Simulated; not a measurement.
An input (DFT with PBEsol, PAW potentials and a 420 eV plane-wave cutoff, no SOC):

Input:
```yaml
crystal:
  lattice:
    - [5.8047506187, 0, 0]
    - [-2.9023753093, 5.0270614984, 0]
    - [0, 0, 3.1491881666]
  atoms:
    - { symbol: Ni, position: [0.600329523, 0, 0.5] }
    - { symbol: Ni, position: [0.399670477, 0.399670477, 0.5] }
    - { symbol: Ni, position: [0, 0.600329523, 0.5] }
    - { symbol: Ni, position: [0.740595438, 0.740595438, 0] }
    - { symbol: Ni, position: [0, 0.259404562, 0] }
    - { symbol: Ni, position: [0.259404562, 0, 0] }
    - { symbol: P, position: [0.3333333333, 0.6666666667, 0] }
    - { symbol: P, position: [0.6666666667, 0.3333333333, 0] }
    - { symbol: P, position: [0, 0, 0.5] }
basis: { ecutwfc: 420, ecutrho_ratio: 4, xc_grid: 2, fft_grid_basis: typed }
kpoints: { mp_grid: { grid: [9, 9, 14] } }
hamiltonian:
  xc: pbesol
  dispersion: none
  pseudopotentials: { kind: paw }
scf: { occupations: { method: fermi_dirac, width: 0.05 }, convergence: { dr2_threshold: 0.0000000009 } }
relax: { f_tol: 0.005, max_steps: 50 }
output: { forces: true, stress: true }
checkpoint: { write: state.ck, write_every: 1000 }
```

Problem. Which symmetry and how many k-points will the program report, and about how many plane waves at Γ?

Solution. Space group P-62m (ITA 189) with 12 operations, k-points 96 of 1134, and 1763 plane waves at Γ.

Problem. And the final pressure?

Solution. 12.48 GPa (compression positive).

The cells carry an imposed strain or load. Stability against distortions was not tested. The final runs are not spin-polarised. The cell was made from Ni2P (space group P-62m, No. 189; non-magnetic) by this change: uniaxial strain ε_zz = −5.10 %.
